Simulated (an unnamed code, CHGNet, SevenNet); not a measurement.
# NbO2 (P4₂/mnm, No. 136, 6 atoms in the cell; start mp-2533; high-temperature phase): properties by level of theory

| level (code) | lattice parameter a (Å) | c axis length (Å) |
|---|---|---|
| CHGNet 0.3.0 | 5.010 | 2.928 |
| SevenNet-l3i5 | 5.011 | 2.923 |
| LDA (unnamed code) | (withheld) | (withheld) |
| PBE (unnamed code) | 4.964 | (withheld) |
| PBEsol (unnamed code) | 4.924 | 2.885 |
| PBE-D3(BJ) (unnamed code) | 4.941 | (withheld) |

Task: What belongs in the gaps?

Result: 
- LDA (unnamed code), lattice parameter a (Å): 4.888
- LDA (unnamed code), c axis length (Å): 2.869
- PBE (unnamed code), c axis length (Å): 2.918
- PBE-D3(BJ) (unnamed code), c axis length (Å): 2.901

Caveats: the relaxation could not lower the start's symmetry, so the cell can be a saddle point above a distorted one (CHGNet 0.3.0, SevenNet-l3i5, LDA, PBE, PBEsol, PBE-D3(BJ)). The unnamed code's density-functional and Hartree–Fock values are scalar-relativistic unless marked +SOC, with PAW data made under PBE.

The crystal itself was run without spin with LDA, PBE, PBEsol, PBE-D3(BJ); a magnetic state was not tried in these runs.

Static lattice: no zero-point or thermal effects.

A start named mp-… is a Materials Project structure, which need not be a measured phase.
